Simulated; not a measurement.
Structure of amorphous Si₂₄Ge₂₄ (periodic cell):

```yaml
crystal:
  lattice:
    - [9.73956, 0.20240, 0.50015]
    - [0.20240, 10.23263, -0.03340]
    - [0.50015, -0.03340, 10.42933]
  atoms:
    - { symbol: Si, position: [0.75753, 0.11887, 0.96319] }
    - { symbol: Si, position: [0.09930, 0.52991, 0.60565] }
    - { symbol: Si, position: [0.41947, 0.95641, 0.32634] }
    - { symbol: Si, position: [0.87963, 0.30504, 0.99947] }
    - { symbol: Si, position: [0.42225, 0.18391, 0.82085] }
    - { symbol: Si, position: [0.59770, 0.49967, 0.16542] }
    - { symbol: Si, position: [0.57837, 0.73643, 0.78196] }
    - { symbol: Si, position: [0.20211, 0.09597, 0.84714] }
    - { symbol: Si, position: [0.38566, 0.47148, 0.07852] }
    - { symbol: Si, position: [0.02176, 0.45253, 0.31304] }
    - { symbol: Si, position: [0.51799, 0.11726, 0.00666] }
    - { symbol: Si, position: [0.13992, 0.70335, 0.95994] }
    - { symbol: Si, position: [0.47450, 0.87518, 0.63586] }
    - { symbol: Si, position: [0.79799, 0.82977, 0.77750] }
    - { symbol: Si, position: [0.75542, 0.38732, 0.59427] }
    - { symbol: Si, position: [0.06115, 0.28895, 0.83612] }
    - { symbol: Si, position: [0.60511, 0.08316, 0.38401] }
    - { symbol: Si, position: [0.31727, 0.69865, 0.77442] }
    - { symbol: Si, position: [0.12518, 0.75874, 0.53981] }
    - { symbol: Si, position: [0.84467, 0.55304, 0.45624] }
    - { symbol: Si, position: [0.40983, 0.41292, 0.84970] }
    - { symbol: Si, position: [0.62294, 0.29928, 0.29571] }
    - { symbol: Si, position: [0.79495, 0.05666, 0.74371] }
    - { symbol: Si, position: [0.18777, 0.49379, 0.80667] }
    - { symbol: Ge, position: [0.20240, 0.35640, 0.44752] }
    - { symbol: Ge, position: [0.90897, 0.02779, 0.12096] }
    - { symbol: Ge, position: [0.87750, 0.76566, 0.55599] }
    - { symbol: Ge, position: [0.76105, 0.51210, 0.97628] }
    - { symbol: Ge, position: [0.94251, 0.23301, 0.64504] }
    - { symbol: Ge, position: [0.42698, 0.92010, 0.09531] }
    - { symbol: Ge, position: [0.47434, 0.75873, 0.43642] }
    - { symbol: Ge, position: [0.53163, 0.32561, 0.52509] }
    - { symbol: Ge, position: [0.12604, 0.80399, 0.29327] }
    - { symbol: Ge, position: [0.99188, 0.13896, 0.40401] }
    - { symbol: Ge, position: [0.22546, 0.91053, 0.68687] }
    - { symbol: Ge, position: [0.87516, 0.77994, 0.20659] }
    - { symbol: Ge, position: [0.44598, 0.70388, 0.99089] }
    - { symbol: Ge, position: [0.89272, 0.72185, 0.95944] }
    - { symbol: Ge, position: [0.16479, 0.58072, 0.15728] }
    - { symbol: Ge, position: [0.63398, 0.50369, 0.77711] }
    - { symbol: Ge, position: [0.28570, 0.59920, 0.40293] }
    - { symbol: Ge, position: [0.40664, 0.25482, 0.18150] }
    - { symbol: Ge, position: [0.88022, 0.28326, 0.23359] }
    - { symbol: Ge, position: [0.82529, 0.95325, 0.39233] }
    - { symbol: Ge, position: [0.57861, 0.09027, 0.64080] }
    - { symbol: Ge, position: [0.68355, 0.64998, 0.31331] }
    - { symbol: Ge, position: [0.16648, 0.95339, 0.03856] }
    - { symbol: Ge, position: [0.22433, 0.09139, 0.27009] }
```

The numbers are results of PBE, scalar-relativistic without spin-orbit coupling (plane waves to 420 eV, PAW), not measurements. Neutral PBE cell, which sets pressure and energy at the relaxed geometry: sampling: a 2×2×2 Γ-centred mesh (the relaxation used one k-point); Fermi-Dirac width 0.05 eV; no spin polarisation.

Preparation: random packing, a CHGNet melt and quench, and a DFT relaxation. The hot cell started wider than the set density and was brought back towards it in steps. It is the lowest in DFT energy of 4 quenches. It is a model cell: composition and starting density were chosen by hand, and all elements were melted together. No dispersion term was used. A short ab initio anneal came between quench and relaxation. Its density started from a set value of 3.77 and ended at 3.87 g/cm³. The quench (nominally 52 K/ps over its main leg) was far faster than any real one, so the model tends to hold more defects than a real film. A cell of this size samples the disorder only roughly. Volume and shape were free in the relaxation.

**Question.** Give the pressure, the energy against reference phases and the spacing of the highest filled and lowest empty levels.

**Answer.** 
The pressure on a 2×2×2 Γ-centred mesh is 0.19 GPa and the largest force and stress component on that mesh (the relaxation ran on one k-point at (1/4, 1/4, 1/4)) is 0.29 eV/Å and 0.6 GPa. The energy relative to germanium + silicon (lowest mix at this level among the phases computed, not always the ambient ones) is 299 meV/atom and the gap on a 2×2×2 Γ-centred mesh (PBE) is closed: by band count, the highest filled band overlaps the lowest empty one by 0.18 eV.

The levels at the Fermi energy are partly filled. A closed spacing in one fast-quenched cell at PBE doesn't show the material to be a metal.

Cut-offs for bonds: Si-Si 2.74 Å, Si-Ge 2.80 Å, Ge-Ge 2.85 Å.

A PBE run started with 1 μB on atoms that lack a bond or may hold spare charge lost its moments; other starts weren't tried. It used only the k-point at (1/4, 1/4, 1/4), where the levels are 0.40 eV apart, so it doesn't test the closed gap of the 2×2×2 mesh for magnetism.
